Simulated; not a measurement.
Base system: CsSnI$_{3}$ in the cubic perovskite structure (space group Pm-3m, No. 221; a = 6.2713 Å). Axes: x, y, z lie along the cube axes.

Computed with Kohn–Sham DFT with the PBE functional, run with PAW and 420 eV plane waves, spin-orbit coupling left out.

Strains are applied to the cell and any free atomic positions relax.

One change was made to it. Results:

| quantity | base | after |
|---|---|---|
| energy relative to the base (free energy F) | 0 meV/atom | +0.4 meV/atom |
| band gap | 0.45 eV | 0.41 eV |
| pressure (mean of the normal stresses, compression positive) | 0.11 GPa | 0.21 GPa |

Q: Name the change that was made.
A) uniaxial strain ε_zz = −2.40 %
B) uniaxial strain ε_zz = −0.60 %
C) uniaxial strain ε_zz = −1.20 %
D) uniaxial strain ε_zz = −3.00 %

A: B, uniaxial strain ε_zz = −0.60 %. For comparison, the band gap in the other runs: uniaxial strain ε_zz = −1.20 % gives 0.37 eV; uniaxial strain ε_zz = −3.00 % gives 0.24 eV; uniaxial strain ε_zz = −2.40 % gives 0.28 eV.

Spin-orbit coupling, missing from the scalar runs, can matter with I. Whether these cells are dynamically stable was not tested. Many cubic perovskites are stable only at high temperature; tilts and polar distortions were not tested. A zero or small gap of CsSnI3 under uniaxial strain ε_zz = −3.00 % and CsSnI3 under uniaxial strain ε_zz = −2.40 % can be the functional's error rather than a property of the material.
